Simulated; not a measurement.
A. ZnSe (zinc blende, F-43m)
B. GaAs in the zinc blende structure
C. BP in the zinc blende structure
D. GaP in the zinc blende structure

Unless called populations, κ holds the coherence term between modes besides the Boltzmann populations.

**Question.** Rank these crystals by direction-averaged lattice thermal conductivity at 300 K, highest first (the phonon Boltzmann equation with three-phonon and isotope scattering, PBEsol functional, plane-wave PAW).

**Answer.** C (580 W/(m K)), D (130 W/(m K)), B (41 W/(m K)), A (22 W/(m K))

 Spin-orbit coupling is not included.

Supercell, cutoff and meshes were set by a common rule and not converged for this crystal in particular.

The PAW data sets were generated under PBE and serve the other functionals too.
